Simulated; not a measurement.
What x(Zr) = 0.25, 12 atoms, I4/mmm does to HfO2

Take HfO2 in the fluorite structure (space group Fm-3m, No. 225; a = 5.058 Å) as the base.

The other end (x = 1) is ZrO2 in the fluorite structure (space group Fm-3m, No. 225): 10.98 Å³/atom, gap 3.89 eV; this end may not be an ambient phase.

Perturbation: a fraction x = 0.25 of the Hf sites is given to Zr, ordered in a cell of 12 atoms (starting symmetry I4/mmm) and fully relaxed.

Level of theory: r2SCAN (plane waves to 500 eV, PAW, no spin-orbit coupling). Γ-centred 9×9×9 mesh, Fermi–Dirac width 0.05 eV, for the changed cell.

* **Shortest interatomic distance**: 2.191 Å (base 2.190 Å)
* **Band gap**: 4.01 eV (base 4.30 eV)
* **Gap character (in this cell's own zone, which can be folded)**: direct at M
* **Mixing energy**: 0 meV/atom
* **Deviation of the volume from the linear (Vegard-type) interpolation**: 0.0 %
* **Bowing parameter b of this ordering, from Eg = [1−x] Eg[0] + x Eg[1] − b x [1−x]**: 1.0 eV
* **Mean first-shell distances**: Hf–O 2.191 Å (end compound 2.190 Å), Zr–O 2.201 Å (end compound 2.204 Å)

Each cell is one ordered arrangement of few atoms, which overstates ordering effects compared with a random alloy. With Hf present, leaving out spin-orbit coupling can change the band edges. No phonon test of stability was made. This is not the structure that HfO2 has at room temperature and ambient pressure. This is not the structure that ZrO2 has at room temperature and ambient pressure. Labels are those of the standard path for the cell's own space group.

The program is a quantum-chemistry and plane-wave code.
